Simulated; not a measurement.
Consider MgSe in the rock salt structure (space group Fm-3m, No. 225; a = 5.4724 Å). Axes: x, y, z lie along the cube axes.

Structures relaxed with DFT with r2SCAN, PAW potentials and a 500 eV plane-wave cutoff, no spin-orbit coupling.

Base:

Simulated powder pattern, Co Kα, λ = 1.79026 Å (kinematic, ideal powder, no thermal factors, no anomalous dispersion; the 10 strongest lines at most, above 2 %, up to 2θ = 90°):

```json
[
 {"2θ (°)": "32.92", "I/Imax (%)": "52", "hkl": "(111)"},
 {"2θ (°)": "38.19", "I/Imax (%)": "100", "hkl": "(200)"},
 {"2θ (°)": "55.12", "I/Imax (%)": "69", "hkl": "(220)"},
 {"2θ (°)": "65.71", "I/Imax (%)": "22", "hkl": "(311)"},
 {"2θ (°)": "69.03", "I/Imax (%)": "24", "hkl": "(222)"},
 {"2θ (°)": "81.73", "I/Imax (%)": "11", "hkl": "(400)"}
]
```

After one change:

Simulated powder pattern, Co Kα, λ = 1.79026 Å (kinematic, ideal powder, no thermal factors, no anomalous dispersion; the 10 strongest lines at most, above 2 %, up to 2θ = 90°):

```
2θ (°)  I/Imax (%)
------  ----------
32.48           14
33.64           38
38.71          100
55.12           36
56.66           33
65.46          5.7
66.84           11
68.02          6.5
70.73           17
83.02           11
```

Which change produced these results?
A) biaxial strain −0.83 %, plane normal [111], relaxed out of plane
B) biaxial strain −1.25 %, plane normal [111], relaxed out of plane
C) biaxial strain −2.08 %, plane normal [111], relaxed out of plane
D) biaxial strain −2.50 %, plane normal [111], relaxed out of plane

D, biaxial strain −2.50 %, plane normal [111], relaxed out of plane. Its volume per atom is 19.73 Å³ against 20.48 Å³, and its space group is R-3m (No. 166).

Whether these cells are dynamically stable was not tested.
